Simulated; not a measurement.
# N2 on the (111) surface of silicon (2x2 Si adatom at T4; a constructed slab, bottom: 4 H on 4 bottom sites), one in a cell of 52 Å², started at the site 'top Si'

The numbers are results of PBE with D3(BJ) dispersion (plane waves to 420 eV, PAW), not measurements.

Set-up: 39 atoms, 12.9 Å thick at the start with caps and adatoms under the adsorbate (thin: gaps and levels are the slab's own); mesh 3x3x1; 0.01 eV smearing; dipole correction on; 20 atoms held, the rest relaxed; symmetry of the start imposed; no spin, no spin-orbit, no U. At the end no host atom lies within bonding distance. In D3-corrected PBE this state lies 0.09 eV over the lowest of the starts that converged ('over Si at depth 1.3 Å').

| Quantity | Value |
|---|---|
| adsorption energy against N2(g) | -55 meV |
| gap of the slab on its k-mesh | 0.65 eV |
| highest filled level below the top vacuum level | 4.79 eV |
| change of the step from the bottom to the top vacuum level, against the clean slab | -0.15 eV |
| energy released by relaxation | 0.11 eV |
| height of the binding atom over the mean of the host atoms within 0.3 Å of the top one | 3.497 Å |
| nearest host atoms of the binding atom | Si at 3.50 Å, Si at 5.30 Å, Si at 5.30 Å |
| largest move of a host atom | 0.08 Å |
| caution | the clean host was not checked against rearrangement in a larger or rattled cell |
| cost | very roughly 8 core-minutes |

A negative adsorption energy means that the adsorbate is more stable on the surface than in its reference.
